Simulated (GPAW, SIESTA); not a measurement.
A GPAW input for a self-consistent single point of CuZn (P1, 2 atoms in the cell) (DFT PBE, plane waves, GPAW PAW datasets PBE (gpaw-data 1.0.1)):

```python
from ase import Atoms
from ase.units import GPa
from gpaw import GPAW, PW

atoms = Atoms(['Zn', 'Cu'],
              cell=[[2.992775, 0.000000, 0.000000],
                    [0.000000, 2.992775, 0.000000],
                    [0.000000, 0.000000, 2.992775]],
              positions=[[1.523466, 1.487472, 1.491198],
                         [-0.027079, 0.008915, 0.005189]],
              pbc=True)

calc = GPAW(mode=PW(850),
            xc='PBE',
            kpts=(7, 7, 7),
            occupations={'name': 'methfessel-paxton', 'width': 0.272, 'order': 0},
            nbands=-10,
            convergence={'forces': 0.001},
            symmetry={'symmorphic': False, 'tolerance': 0.0005},
            maxiter=120)

atoms.calc = calc

energy = atoms.get_potential_energy()
print('Energy (eV):', round(energy, 6))
forces = atoms.get_forces()
print('Forces (eV/Ang):')
print(forces.round(5))
stress = atoms.get_stress()
print('Stress (GPa, Voigt):', (stress / GPa).round(4))
```

Problem. Give the SIESTA input for the same structure, mesh, smearing and functional.

Solution. This is the input that was run; spellings and numerical settings could be chosen otherwise.

```
# files in the folder: Zn.psml Cu.psml (PseudoDojo PBE standard)
SystemName  CuZn
SystemLabel cuzn

NumberOfAtoms                2
NumberOfSpecies              2
%block ChemicalSpeciesLabel
  1 30 Zn
  2 29 Cu
%endblock ChemicalSpeciesLabel
LatticeConstant              1.0 Ang
%block LatticeVectors
     2.992775000    0.000000000    0.000000000
     0.000000000    2.992775000    0.000000000
     0.000000000    0.000000000    2.992775000
%endblock LatticeVectors
AtomicCoordinatesFormat      Bohr
%block AtomicCoordinatesAndAtomicSpecies
     2.878933742    2.810914742    2.817955871  1
    -0.051171191    0.016847809    0.009806681  2
%endblock AtomicCoordinatesAndAtomicSpecies

XC.functional                GGA
XC.authors                   PBE
PAO.BasisSize                DZP
PAO.EnergyShift              0.005 Ry
MeshCutoff                   400 Ry
%block kgrid.MonkhorstPack
    7   0   0  0.0
    0   7   0  0.0
    0   0   7  0.0
%endblock kgrid.MonkhorstPack
OccupationFunction           MP
OccupationMPOrder            0
ElectronicTemperature        3156.43 K

MaxSCFIterations             150
SCF.Mixer.Method             Pulay
SCF.Mixer.Weight             0.25
SCF.Mixer.History            8
SCF.DM.Tolerance             1.0E-04
Diag.ParallelOverK           true
WriteForces                  true
```

Basis, cutoffs, solver keys and any potentials are the target program's own. This input uses DFT, GGA PBE, numerical atomic orbitals DZP, PseudoDojo PBE standard norm-conserving potentials (rewritten from UPF to PSML).

The starting cell has typed, rounded lattice constants, without a prior relaxation at this level. Its lattice was rescaled by a random factor within 2.5 % of one. For this run, on top of that: atoms moved at random.
